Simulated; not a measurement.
## (In,Ga)2O3: Ga$_{13}$In$_{19}$O$_{48}$

A 80-atom cell of (In,Ga)2O3 started in the bixbyite structure, site fractions In 0.594, Ga 0.406, short-range order +0.01 in the first shell of the mixed sites (0 is random, a negative value favours unlike neighbours), space group P1 at the end.

The mixing enthalpy is taken against the end members in the bixbyite type (which need not be the stable form of Ga2O3), relaxed in the same cell and mesh.

All values below come from PBE (plane waves to 420 eV, PAW). Spin–orbit coupling is left out; PBE gaps are too small against experiment. Its k-point mesh 2×2×2 shifted by 0.5, 0.5, 0.5, Fermi–Dirac width 0.01 eV.

- volume per atom = 12.26 Å³
- In–O bonds = 2.197 Å on average, from 2.087 to 2.287 (114)
- Ga–O bonds = 2.064 Å on average, from 1.952 to 2.245 (78)
- mixing enthalpy per site of the mixed sublattice = 88 meV
- departure of the mean lattice parameter from Vegard's line = under 0.15 %, inside the noise of the relaxations
- PBE gap over the mesh and listed points off it = 1.18 eV

```
CELL_PARAMETERS angstrom
      9.94599     0.00656    -0.00405
      0.00656     9.94695    -0.04253
     -0.00404    -0.04253     9.91387
ATOMIC_POSITIONS crystal
  Ga 0.75350 0.24374 0.24693
  Ga 0.24353 0.75108 0.75529
  Ga 0.24632 0.25040 0.25050
  In 0.76081 0.75208 0.76229
  In 0.24018 0.75379 0.25607
  In 0.75726 0.24825 0.74284
  In 0.24239 0.25265 0.73713
  Ga 0.75557 0.75270 0.24875
  Ga 0.99935 0.24345 0.45525
  In 0.50116 0.75162 0.97026
  In 0.02741 0.49814 0.25034
  In 0.53224 0.00316 0.74964
  In 0.46890 0.50202 0.74904
  Ga 0.95991 0.00033 0.24711
  In 0.24036 0.03586 0.49739
  Ga 0.75599 0.53773 0.00564
  In 0.75987 0.46141 0.49767
  In 0.24101 0.96692 0.00030
  Ga 0.99394 0.75469 0.03834
  Ga 0.50131 0.25018 0.52478
  Ga 0.03328 0.99130 0.75234
  In 0.54204 0.49823 0.25181
  In 0.24645 0.46918 0.00019
  In 0.75737 0.96384 0.49596
  In 0.46855 0.00667 0.25245
  Ga 0.96911 0.50729 0.75515
  Ga 0.75306 0.03301 0.00411
  In 0.24377 0.53290 0.50578
  In 0.50354 0.25408 0.03571
  Ga 0.00225 0.75060 0.54418
  In 0.50314 0.74811 0.46868
  In 0.99483 0.24837 0.96306
  O  0.33742 0.62573 0.88806
  O  0.85105 0.11592 0.37798
  O  0.11560 0.33772 0.11928
  O  0.61854 0.84284 0.62296
  O  0.88188 0.14899 0.11606
  O  0.38118 0.66434 0.62658
  O  0.62177 0.15363 0.88736
  O  0.09946 0.65644 0.39865
  O  0.38747 0.34551 0.87964
  O  0.89870 0.83925 0.38106
  O  0.10953 0.11451 0.32874
  O  0.62758 0.60255 0.85722
  O  0.88207 0.36930 0.33504
  O  0.37361 0.88638 0.83804
  O  0.35486 0.37862 0.59765
  O  0.84039 0.88649 0.11486
  O  0.08941 0.14692 0.60676
  O  0.62360 0.65943 0.12095
  O  0.37892 0.38825 0.16289
  O  0.89713 0.88731 0.65538
  O  0.61538 0.32745 0.37773
  O  0.09803 0.84054 0.88516
  O  0.90760 0.34459 0.60953
  O  0.38371 0.84851 0.12036
  O  0.38354 0.17067 0.38098
  O  0.89735 0.65137 0.89961
  O  0.62764 0.11310 0.15597
  O  0.11323 0.61827 0.67264
  O  0.38071 0.60959 0.34673
  O  0.88219 0.09243 0.84484
  O  0.62524 0.88116 0.33600
  O  0.10887 0.39589 0.83721
  O  0.14974 0.37050 0.39032
  O  0.65878 0.89124 0.90172
  O  0.15390 0.87668 0.62247
  O  0.67460 0.38629 0.10937
  O  0.09773 0.89092 0.15716
  O  0.61613 0.38505 0.64466
  O  0.87673 0.62040 0.15799
  O  0.38579 0.11777 0.64497
  O  0.33537 0.12538 0.11464
  O  0.86070 0.61580 0.61885
  O  0.34687 0.88646 0.39377
  O  0.84539 0.39763 0.88339
  O  0.14798 0.11093 0.87225
  O  0.66952 0.61994 0.38806
  O  0.14046 0.62557 0.10803
  O  0.64828 0.12196 0.59547
```
